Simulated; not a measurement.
Start from a 54-atom supercell of BeS in the zinc blende structure (space group F-43m, No. 216; a = 4.8380 Å) at its relaxed geometry.

All numbers come from PBEsol, spin-orbit coupling left out.

One neutral defect a cell, atoms relaxed at fixed cell.

One change was made to it. Results:

The pressure goes from zero to 1.4 GPa; the total moment of the cell comes out as 0.0 μB; the largest displacement of a host atom from its site in the perfect cell is 0.96 Å; the gap of the supercell falls by 1.91 eV, from 2.91 eV to 1.00 eV.

**Question.** Which of these changes matches the shifts?
(A) Be interstitial (started 2.01 Å from the nearest host atom)
(B) S interstitial (started 2.01 Å from the nearest host atom), symmetric start
(C) Li interstitial (started 2.09 Å from the nearest host atom), symmetric start

**Answer.** A, Be interstitial (started 2.01 Å from the nearest host atom). For comparison, the gap of the supercell in the other runs: Li interstitial (started 2.09 Å from the nearest host atom), symmetric start gives zero; S interstitial (started 2.01 Å from the nearest host atom), symmetric start gives zero.

Other magnetic orders, which the real material may have, were not ruled out. The mesh was chosen for an insulator and is coarse for the gapless case. Defects with a symmetric start kept the site's symmetry and may sit on a saddle; the others started slightly shaken. The defect cells are neutral and carry no finite-size correction. The large cells' gaps come from a few k-points of a folded zone and are upper bounds. Seeded moments were not kept for Be interstitial (started 2.01 Å from the nearest host atom), Li interstitial (started 2.09 Å from the nearest host atom) and S interstitial (started 2.01 Å from the nearest host atom).
